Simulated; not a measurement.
Start of a relaxation of (ZnS)4/(MgS)4 wurtzite (10-10) superlattice on MgS (ZnS and MgS held in this type, which need not be the stable form):

```xyz
32
Lattice="4.0545 0.0000 0.0000 0.0000 6.4928 0.0000 0.0000 0.0000 27.1095" Properties=species:S:1:pos:R:3 pbc="T T T"
Zn     0.0000     0.0000     0.0000
S      0.0000     2.4413     0.0000
Zn     2.0272     3.2464     1.0887
S      2.0272     5.6877     1.0887
Zn     2.0272     0.0000     3.2661
S      2.0272     2.4413     3.2661
Zn     0.0000     3.2464     4.3548
S      0.0000     5.6877     4.3548
Zn     0.0000     0.0000     6.5322
S      0.0000     2.4413     6.5322
Zn     2.0272     3.2464     7.6209
S      2.0272     5.6877     7.6209
Zn     2.0272     0.0000     9.7983
S      2.0272     2.4413     9.7983
Zn     0.0000     3.2464    10.8870
S      0.0000     5.6877    10.8870
Mg     0.0000     0.0000    13.1462
S      0.0000     2.4413    13.1462
Mg     2.0272     3.2464    14.3166
S      2.0272     5.6877    14.3166
Mg     2.0272     0.0000    16.6574
S      2.0272     2.4413    16.6574
Mg     0.0000     3.2464    17.8278
S      0.0000     5.6877    17.8278
Mg     0.0000     0.0000    20.1687
S      0.0000     2.4413    20.1687
Mg     2.0272     3.2464    21.3391
S      2.0272     5.6877    21.3391
Mg     2.0272     0.0000    23.6800
S      2.0272     2.4413    23.6800
Mg     0.0000     3.2464    24.8504
S      0.0000     5.6877    24.8504
```

Method: PBE (plane waves to 420 eV, PAW). Spin–orbit coupling is left out. Its k-point mesh 6×4×1, Fermi–Dirac width 0.01 eV.

Held fixed: cell quantities a, b, angles; free forces relaxed under 0.02 eV/Å.

Question: What does it relax into, and how much energy is released?

Answer: The energy falls by 0.164 eV, and the end has space group Pmc2_1, which the start had and the run cannot lower.

```xyz
32
Lattice="4.0545 0.0000 0.0000 0.0000 6.4928 0.0000 0.0000 0.0000 26.9221" Properties=species:S:1:pos:R:3 pbc="T T T"
Zn     0.0000    -0.0016     0.0309
S      0.0000     2.3965     0.1134
Zn     2.0272     3.2274     1.1235
S      2.0272     5.6426     1.0319
Zn     2.0272    -0.0174     3.2471
S      2.0272     2.3970     3.3341
Zn     0.0000     3.2299     4.3402
S      0.0000     5.6441     4.2575
Zn     0.0000    -0.0165     6.4716
S      0.0000     2.3978     6.5543
Zn     2.0272     3.2290     7.5646
S      2.0272     5.6434     7.4777
Zn     2.0272    -0.0189     9.6883
S      2.0272     2.3963     9.7798
Zn     0.0000     3.2448    10.7809
S      0.0000     5.6429    10.6984
Mg     0.0000    -0.0007    13.0181
S      0.0000     2.4778    13.0187
Mg     2.0272     3.2646    14.1765
S      2.0272     5.7338    14.1931
Mg     2.0272     0.0181    16.5314
S      2.0272     2.4906    16.5204
Mg     0.0000     3.2628    17.6929
S      0.0000     5.7359    17.6998
Mg     0.0000     0.0164    20.0409
S      0.0000     2.4895    20.0341
Mg     2.0272     3.2644    21.2025
S      2.0272     5.7369    21.2135
Mg     2.0272     0.0182    23.5573
S      2.0272     2.4874    23.5407
Mg     0.0000     3.2457    24.7157
S      0.0000     5.7242    24.7151
```
